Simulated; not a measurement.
# WS₂ (R3m): band-edge transport data

Data:

```
WS2
1.0
    1.58663     0.91604     6.27172
   -1.58663     0.91604     6.27172
    0.00000    -1.83208     6.27172
W S
1 2
Direct
  0.00067   0.00067   0.00067
  0.41691   0.41691   0.41691
  0.25113   0.25113   0.25113
```

Computed with r2SCAN+D4 with spin-orbit coupling, rigid bands (plane waves, PAW). Geometry: cell and atoms relaxed with r2SCAN+d4.

```json
{
  "band_gap": "1.07 eV",
  "electron conductivity mass (300 K, dilute)": "0.58 mₑ",
  "hole conductivity mass (300 K, dilute)": "0.66 (x), 0.66 (y), 0.74 (z) mₑ",
  "effective density of states N_c (300 K)": "3.4e19 cm⁻³",
  "effective density of states N_v (300 K)": "1.4e19 cm⁻³",
  "density_of_states_mass_electrons": "1.22 mₑ",
  "density_of_states_mass_holes": "0.69 mₑ",
  "Seebeck coefficient, n-type 1e19 cm⁻³, 300 K": "-325 μV/K",
  "Seebeck coefficient, p-type 1e19 cm⁻³, 300 K": "249 μV/K"
}
```

Rigid bands; masses and Seebeck coefficients take one relaxation time τ for all states and one kind of carrier; polarons and phonon drag are left out. Geometry: cell and atoms relaxed with r2SCAN+D4.

WS2 (R3m) is not the form stable at room temperature and pressure; it is a metastable, high-pressure, high- or low-temperature or hypothetical form.
